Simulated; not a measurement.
# (BeTe)7/(CuBr)7 zinc blende (110) superlattice on Ge (the substrate's cell is 0.3 % off cubic on its mesh, so the two in-plane strains differ)

A (110) superlattice of 7 layers of BeTe and 7 of CuBr (both in the zinc blende type), in-plane lattice that of Ge; the cell holds Be7Te7Cu7Br7; the substrate's cell, relaxed on its own mesh, departs from cubic by 0.3 %. Offsets are the edge of CuBr less that of BeTe.

Method: PBE (plane waves to 420 eV, PAW). No spin–orbit coupling; with elements this heavy it can move edges by tenths of an eV. Its k-point mesh 6×4×1, Fermi–Dirac width 0.01 eV.

```
Item                                                                                              Result
-----------------------------------------------------------------------  -------------------------------
period                                                                                           27.99 Å
in-plane lattice vector                                                                          4.078 Å
strain of bulk BeTe held on this lattice, in plane and along the normal  +1.82 and +1.53 %, then -0.66 %
strain of bulk CuBr held on this lattice, in plane and along the normal  +0.77 and +0.49 %, then -0.61 %
PBE gap of the superlattice over the mesh and listed points off it                               0.94 eV
valence offset, CuBr less BeTe (PBE)                                                            +0.16 eV
conduction offset, CuBr less BeTe (PBE)                                                         -1.39 eV
alignment (PBE)                                                                      type I (straddling)
```

```
CELL_PARAMETERS angstrom
      4.07765     0.00000     0.00000
      0.00000     5.75065     0.00000
      0.00000     0.00000    27.99409
ATOMIC_POSITIONS crystal
  Be 0.00000 0.97950 0.99967
  Te 0.50000 0.21751 0.99984
  Be 0.50000 0.46725 0.07028
  Te 0.00000 0.71415 0.06885
  Be 0.00000 0.96780 0.14038
  Te 0.50000 0.21507 0.14099
  Be 0.50000 0.46742 0.21171
  Te 0.00000 0.71500 0.21171
  Be 0.00000 0.96780 0.28305
  Te 0.50000 0.21507 0.28243
  Be 0.50000 0.46725 0.35314
  Te 0.00000 0.71415 0.35457
  Be 0.00000 0.97950 0.42375
  Te 0.50000 0.21751 0.42358
  Cu 0.50000 0.49966 0.49143
  Br 0.00000 0.77490 0.49484
  Cu 0.00000 0.04172 0.56588
  Br 0.50000 0.28600 0.56966
  Cu 0.50000 0.54399 0.64087
  Br 0.00000 0.78912 0.63911
  Cu 0.00000 0.03817 0.71171
  Br 0.50000 0.28605 0.71171
  Cu 0.50000 0.54399 0.78255
  Br 0.00000 0.78912 0.78431
  Cu 0.00000 0.04172 0.85754
  Br 0.50000 0.28600 0.85377
  Cu 0.50000 0.49966 0.93199
  Br 0.00000 0.77490 0.92858
```
